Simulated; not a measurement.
Start of a relaxation of Cd(S,Se) alloy cell Cd4SSe3 (wurtzite start), prepared with a machine-learned potential:

```xyz
32
Lattice="8.6916 -0.0002 0.0000 -4.3460 7.5270 0.0000 0.0000 0.0001 14.1993" Properties=species:S:1:pos:R:3 pbc="T T T"
Cd     0.0042     2.6032     0.0718
Cd     0.0078     2.5153     7.1033
Cd    -2.1689     6.1870     0.0451
Cd    -2.1654     6.2749     7.1138
Cd     4.3405     2.5957    -0.0265
Cd     4.3383     2.5069     7.0963
Cd     2.1684     6.1802    -0.0516
Cd     2.1654     6.2663     7.1052
Cd     2.0954     1.2038     3.4559
Cd     2.1715     1.2456    10.6995
Cd    -0.0795     4.9776     3.4590
Cd    -0.0016     5.0241    10.7925
Cd     6.5948     1.2910     3.4802
Cd     6.5207     1.2483    10.6904
Cd     4.4225     5.0700     3.4856
Cd     4.3467     5.0252    10.7856
S      0.0159     2.5207     2.6482
Se     0.0025     2.5317     9.7808
S     -2.1575     6.2778     2.6236
Se    -2.1714     6.2514     9.7893
Se     4.3316     2.5050     2.6597
Se     4.3436     2.5292     9.7789
Se     2.1587     6.2590     2.6330
Se     2.1713     6.2492     9.7873
Se     2.1676     1.2482     6.1506
Se     2.1535     1.2298    13.3742
Se    -0.0055     5.0181     6.1498
S     -0.0138     5.0242    13.3576
Se     6.5240     1.2548     6.1764
Se     6.5366     1.2487    13.3626
Se     4.3509     5.0238     6.1764
S      4.3609     5.0436    13.3494
```

Level of theory: PBE (plane waves to 420 eV, PAW). No spin–orbit coupling. Its k-point mesh 4×4×2, Fermi–Dirac width 0.01 eV.

Held fixed: nothing of the cell; free forces relaxed under 0.03 eV/Å.

Q: What does it relax into, and how much energy is released?

A: The energy falls by 0.038 eV, and the end has space group P1.

```xyz
32
Lattice="8.6692 0.0008 0.0000 -4.3340 7.5077 0.0000 0.0000 0.0001 14.1449" Properties=species:S:1:pos:R:3 pbc="T T T"
Cd    -0.0035     2.5642     0.0591
Cd     0.0062     2.5082     7.0703
Cd    -2.1701     6.1931     0.0330
Cd    -2.1607     6.2562     7.1059
Cd     4.3394     2.5703    -0.0363
Cd     4.3287     2.5020     7.0433
Cd     2.1704     6.1943    -0.0542
Cd     2.1618     6.2494     7.0788
Cd     2.1112     1.2129     3.4374
Cd     2.1648     1.2543    10.6477
Cd    -0.0568     4.9784     3.4640
Cd    -0.0033     5.0002    10.7529
Cd     6.5588     1.2795     3.4633
Cd     6.5041     1.2557    10.6136
Cd     4.3939     5.0442     3.4892
Cd     4.3377     5.0063    10.7158
S      0.0042     2.5154     2.6436
Se     0.0065     2.5253     9.7456
S     -2.1621     6.2484     2.6222
Se    -2.1591     6.2438     9.7846
Se     4.3310     2.5108     2.6377
Se     4.3276     2.5180     9.7313
Se     2.1640     6.2440     2.6210
Se     2.1589     6.2347     9.7706
Se     2.1581     1.2365     6.1327
Se     2.1550     1.2411    13.3237
Se    -0.0091     5.0077     6.1468
S     -0.0121     5.0021    13.3367
Se     6.5112     1.2478     6.1543
Se     6.5158     1.2532    13.2867
Se     4.3446     5.0189     6.1681
S      4.3474     5.0195    13.2984
```
